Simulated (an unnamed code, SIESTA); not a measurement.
An unnamed-code input for a self-consistent single point of Tl (P6_3/mmc, 4 atoms in the cell) (DFT, PBE, plane waves, PAW files):

Unnamed-code input:
```yaml
crystal:
  lattice:
    - [3.47671100, 0.00000000, 0.00000000]
    - [-1.73835600, 3.01092000, 0.00000000]
    - [0.00000000, 0.00000000, 11.16308300]
  atoms:
    - { symbol: Tl, position: [0.00000000, 0.00000000, 0.00000000] }
    - { symbol: Tl, position: [0.00000000, 0.00000000, 0.50000000] }
    - { symbol: Tl, position: [0.33333300, 0.66666700, 0.25000000] }
    - { symbol: Tl, position: [0.66666700, 0.33333300, 0.75000000] }
kpoints:
  mp_grid: { grid: [7, 7, 2] }
hamiltonian:
  xc: pbe
  pseudopotentials: { paw: { folder: ./paw }, kind: paw }
scf:
  occupations: { method: gaussian, width: 0.05 }
output:
  forces: true
  eigenvalues: true
  stress: true
```

Q: Translate this input to SIESTA.

A: This is the input that was run; spellings and numerical settings could be chosen otherwise.

```
# files in the folder: Tl.psml (PseudoDojo PBE standard)
SystemName  Tl
SystemLabel siesta

NumberOfAtoms                4
NumberOfSpecies              1
%block ChemicalSpeciesLabel
  1 81 Tl
%endblock ChemicalSpeciesLabel
LatticeConstant              1.0 Bohr
%block LatticeVectors
     6.570031604    0.000000000    0.000000000
    -3.285016747    5.689814183    0.000000000
     0.000000000    0.000000000   21.095169576
%endblock LatticeVectors
AtomicCoordinatesFormat      ScaledCartesian
%block AtomicCoordinatesAndAtomicSpecies
     0.000000000    0.000000000    0.000000000  1
     0.000000000    0.000000000   10.547584788  1
    -0.000003915    3.793211352    5.273792394  1
     3.285018772    1.896602831   15.821377182  1
%endblock AtomicCoordinatesAndAtomicSpecies

XC.functional                GGA
XC.authors                   PBE
PAO.BasisSize                DZP
PAO.EnergyShift              0.005 Ry
MeshCutoff                   400 Ry
%block kgrid.MonkhorstPack
    7   0   0  0.0
    0   7   0  0.0
    0   0   2  0.0
%endblock kgrid.MonkhorstPack
OccupationFunction           MP
OccupationMPOrder            0
ElectronicTemperature        580.23 K

MaxSCFIterations             150
SCF.Mixer.Method             Broyden
SCF.Mixer.Weight             0.25
SCF.Mixer.History            6
SCF.DM.Tolerance             1.0E-04
Diag.ParallelOverK           true
WriteForces                  true
```

Basis settings and potentials, where a program has them, do not carry over. This input uses DFT, GGA PBE, numerical atomic orbitals DZP, PseudoDojo PBE standard norm-conserving potentials (rewritten from UPF to PSML). Both were run: pressure 2.21 GPa in the unnamed code and 2.11 in SIESTA. The unnamed code's pressure is the one without its finite-basis correction.

On the unnamed code: the starting cell comes from a database of computed structures (which also holds hypothetical and non-ambient phases and stackings), without a prior relaxation at this level. Its lattice was rescaled by a random factor within 2.5 % of one.

On SIESTA: the starting cell comes from a database of computed structures (which also holds hypothetical and non-ambient phases and stackings), without a prior relaxation at this level. Its lattice was rescaled by a random factor within 2.5 % of one. Values carry the incompleteness of an atom-centred basis.
